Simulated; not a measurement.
Consider the following.

```
CELL_PARAMETERS angstrom
     -0.04579     2.83662     2.83662
      2.83662    -0.04579     2.83662
      2.83662     2.83662    -0.04579
ATOMIC_POSITIONS crystal
  Al 0.99881 0.99881 0.99881
  As 0.25119 0.25119 0.25119
```

These are PBE with spin-orbit coupling, rigid bands (plane waves, PAW) values and carry that method's errors. Condition of this run: biaxial stress in (111) of -2.4 GPa (compression positive) (the target of the relaxation). Geometry: cell and atoms relaxed with PBEsol, then loaded as said.

**Question.** Predict the conductivity mass n e² τ/σ_xx of dilute electrons at 300 K, with x along a cubic axis. (The principal axes lie along and across [111], so this isn't a principal mass.)

**Answer.** 0.34 mₑ.

**Question.** What is n e² τ/σ_xx for dilute holes at 300 K, along the same cubic axis?

**Answer.** 0.39 mₑ. This comes from σ_xx alone: the holes are much lighter along [111] than across it.

**Question.** And the band gap?

**Answer.** 1.30 eV at this level; semilocal functionals usually fall short of the measured gap.

Rigid bands, one relaxation time for all states, no polarons. Geometry: cell and atoms relaxed with PBEsol.
